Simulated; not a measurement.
## K2S, response to strain

The parent structure is K2S in the anti-fluorite structure (space group Fm-3m, No. 225; a = 7.3360 Å).

Strains are applied to the cell and any free atomic positions relax.

Method: PBEsol, spin-orbit coupling left out.

Notes on the quantities. energy relative to the base: free energy F.

```csv
variant,volume per atom,smallest direct gap,energy relative to the base
base,32.90 Å³,2.58 eV,0 meV/atom
isotropic strain −2.50 %,30.49 Å³,2.85 eV,+13 meV/atom
isotropic strain −1.00 %,31.92 Å³,2.68 eV,+2.0 meV/atom
isotropic strain −0.50 %,32.41 Å³,2.63 eV,+0.5 meV/atom
isotropic strain +0.50 %,33.40 Å³,2.53 eV,+0.4 meV/atom
isotropic strain +1.00 %,33.90 Å³,2.48 eV,+1.8 meV/atom
isotropic strain +1.50 %,34.40 Å³,2.43 eV,+3.9 meV/atom
isotropic strain +2.00 %,34.91 Å³,2.38 eV,+6.9 meV/atom
isotropic strain +2.50 %,35.43 Å³,2.33 eV,+11 meV/atom
isotropic strain +3.00 %,35.95 Å³,2.29 eV,+15 meV/atom
```

Whether these cells are dynamically stable was not tested.
